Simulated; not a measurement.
AlN under load (space group P6_3mc), PBEsol with spin-orbit coupling, rigid bands. Condition of this run: hydrostatic pressure 2 GPa (the target of the relaxation). Band gap 4.17 eV, N_c = 4.25e18 cm⁻³ and N_v = 5.76e19 cm⁻³ at 300 K, conductivity masses along y (a = (3.10, 0.00, 0.00) Å; b = (-1.55, 2.69, 0.00) Å; c = (0.00, 0.00, 4.97) Å) of 0.314 mₑ (electrons) and 3.69 mₑ (holes). Take k_BT = 0.02585 eV.

Problem. What thermal injection velocity √(2k_BT/πm) limits a ballistic channel along the direction named?

Solution. 9.60e6 cm/s for electrons and 2.80e6 cm/s for holes, a ratio of √(m_h/m_e) = 3.43, for dilute carriers.

Problem. A film of it is 5 nm thick, with its normal along the direction named. Estimate the confinement energies in an infinite well.

Solution. ħ²π²/(2m t²) = 0.376 eV·nm²/(m/mₑ × t²) gives 47.9 meV for electrons and 4.08 meV for holes, so the gap would widen to about 4.22 eV. Finite barriers and nonparabolic bands lower this, and with several valleys or bands the heaviest mass along the normal sets the lowest level, not this average.

Problem. Find the intrinsic carrier density and the intrinsic Fermi level.

Solution. n_i = √(N_c N_v) exp(−E_g/2k_BT) = 1.56e19 × exp(−80.65) = 1.5e-16 cm⁻³. The level lies (k_BT/2) ln(N_v/N_c) = 34 meV from mid-gap (positive towards the conduction band). Each 0.1 eV added to the gap lowers n_i by a factor of 6.9.

Rigid bands with the computed gap, which PBEsol puts well below the real one of AlN, so the real intrinsic density is lower by many orders of magnitude; masses take one relaxation time for all states.
